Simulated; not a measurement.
Worked example: self-consistent single point of InSe (P-6m2, 8 atoms in the cell) in the unnamed code.

Computed with PBE0, harder PAW files (source: dft) made with PBE (plane waves; the unnamed code).

```
InSe
1.0
    4.03559     0.00000     0.00000
   -2.01780     3.49493     0.00000
    0.00000     0.00000    17.99971
In Se
4 4
Direct
  0.00000   0.00000   0.57739
  0.00000   0.00000   0.42261
  0.33333   0.66667   0.92261
  0.33333   0.66667   0.07739
  0.66667   0.33333   0.85300
  0.66667   0.33333   0.14700
  0.33333   0.66667   0.64702
  0.33333   0.66667   0.35298
```

Reference input (self-consistent single point, DFT, PBE0, plane waves, default PAW files made with PBE): basis.ecutwfc = 420 eV; kpoints.mp_grid.grid = 4 4 1; hamiltonian.xc = pbe0; hamiltonian.pseudopotentials = {kind: paw} (the program's default PAW files); scf.occupations.method = fixed. This run's input differs from it in these lines:

Unnamed-code input:
```diff
@@ -15,4 +15,2 @@
     - { symbol: Se, position: [0.333333, 0.666667, 0.352980] }
-basis:
-  ecutwfc: 420.0 eV
 kpoints:
@@ -24,2 +22,3 @@
     kind: paw
+    source: dft
 scf:
```

Output (repeated stretches shortened):

```
   [... inner SCF lines left out ...]
SCF 1 stopped early in 10 iterations: F = -57749.379837 eV  dr2 = 2.03e-6
Functional: x = 0.75 pbe(κ = 0.804, μ = 0.2195149727645171) + 0.25 exact, c = pbe(β = 0.06672455060314922)
Exchange kernel: α = 0.2500, full range, Wigner–Seitz truncation, v(0) = 8737.2588 eV·Å³, q-mesh 4×4×1, nearest image of the exchange supercell L = 16.14 Å, …
SCF 2 stopped early in 8 iterations: F = -57768.268023 eV  dr2 = 8.18e-6
hybrid outer 1: dexx = +5.258e-2 eV, tail = 8.79e-5 eV
   [... lines left out ...]
hybrid outer 2: dexx = +3.163e-6 eV, tail = 2.35e-8 eV, Δε = 5.71e-3 eV (about 1.12e-4 eV left of the loop's levels), ΔF = 1.64e-2 eV/Å (tail 1.47e-3)
Exchange kernel: α = 0.2500, full range, Wigner–Seitz truncation, v(0) = 8737.2588 eV·Å³, q-mesh 4×4×1, nearest image of the exchange supercell L = 16.14 Å, …
SCF 4 converged in 2 iterations: F = -57768.268572 eV  dr2 = 2.18e-10
hybrid outer 3: dexx = +5.957e-10 eV, tail = 5.48e-10 eV, Δε = 8.59e-5 eV (about 1.77e-5 eV left of the loop's levels), ΔF = 2.79e-4 eV/Å (tail 1.65e-4)
the search or the solves at the SCF's close seem to have found levels that the self-consistency loop had missed (the run counts 1) …
hybrid SCF converged: 3 outer / 16 inner (+10 warm-up), last move |dexx| = 5.96e-10 eV, tail = 5.48e-10 eV
Stability not checked (fock_operator)
Free energy (F): -57768.268572 eV
Frozen-core exchange: fock
Internal energy: -57768.268572 eV  (E = F + TS)
E sigma→0 (E₀):  -57768.268572 eV
Fermi energy:    6.362711 eV
--- Forces (eV/Å), atoms counted from 1 ---
   [... lines left out ...]
  atom   8  Se    -0.00000000     0.00000000     0.00091878
--- Stress (GPa, compression-positive) ---
        0.320578       0.000000      -0.000000
        0.000000       0.320578      -0.000000
       -0.000000      -0.000000       0.275954
  P = ⅓ Tr σ = 0.3057 GPa (3.057 kbar)
  The stress holds the Pulay correction. Without it, at fixed plane waves, as pw.x and ABINIT print it: P = 0.2954 GPa
```

The run converged, with 26 iterations in all over 4 SCF loops. Against the reference run the pressure hardly changes (0.28 to 0.31 GPa), the largest force stays at 0.060 eV/Å and the gap on the mesh moves little (2.156 to 2.158 eV). The full log also holds: “WARN basis.ecutwfc = 710 eV, the default”. The full log also holds: “WARN: iter 2: σ=0 fill of 74 bands saw a band overlap (occupied 7.7887 eV > unoccupied 7.5342 eV) — on an unconverged iterate often a transient of an (band_overlap_at_count)”.

The starting cell comes from a database of computed structures (which also holds hypothetical and non-ambient phases and stackings), without a prior relaxation at this level. Its lattice was rescaled by a random factor within 2.5 % of one. The unnamed code's pressure includes its estimate of the finite-basis (Pulay) stress.

Cost on one core of a shared machine: roughly 10 min.
